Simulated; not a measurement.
# GeSb2Te4: response to strain

Base system: GeSb$_{2}$Te$_{4}$ (space group R-3m, No. 166).

```xyz
7
Lattice="2.1240 1.2263 13.3973 -2.1240 1.2263 13.3973 0.0000 -2.4526 13.3973" Properties=species:S:1:pos:R:3 pbc="T T T"
Ge     0.0000     0.0000     0.0000
Sb     0.0000     0.0000    17.0562
Sb     0.0000     0.0000    23.1358
Te     0.0000     0.0000     5.3800
Te     0.0000     0.0000    34.8120
Te     0.0000     0.0000    11.7304
Te     0.0000     0.0000    28.4616
```

Cartesian axes are those of the cell as printed.

Strains are applied to the cell and any free atomic positions relax.

Method: PBE-D3(BJ), PAW, 420 eV (no spin-orbit coupling).

Notes on the quantities. pressure: mean of the normal stresses, compression positive; energy relative to the base: free energy F.

| variant | pressure | energy relative to the base | largest internal atomic displacement | band gap | volume per atom |
|---|---|---|---|---|---|
| base | 0.00 GPa | 0 meV/atom | – | 0.10 eV | 29.91 Å³ |
| isotropic strain +1.18 % | ___ | ___ | ___ | ___ | 30.98 Å³ |
| uniaxial strain ε_zz = +3.36 % | -0.93 GPa | +4.9 meV/atom | 0.108 Å | 0.30 eV | 30.92 Å³ |
| tensor shear ε_xz = −3.39 % | 0.68 GPa | +15 meV/atom | 0.273 Å | 0.07 eV | 29.88 Å³ |

Question: Some entries are withheld; estimate them.

Answer: 
- isotropic strain +1.18 %, pressure: -1.26 GPa
- isotropic strain +1.18 %, energy relative to the base: +4.5 meV/atom
- isotropic strain +1.18 %, largest internal atomic displacement: 0.059 Å
- isotropic strain +1.18 %, band gap: 0.22 eV

With Sb and Te present, leaving out spin-orbit coupling can change the band edges. No phonon test of stability was made. The D3 term's C6 switches between coordination references near this geometry, which can add small steps to energies. The zero or small gap of GeSb2Te4 can change with the level of theory.
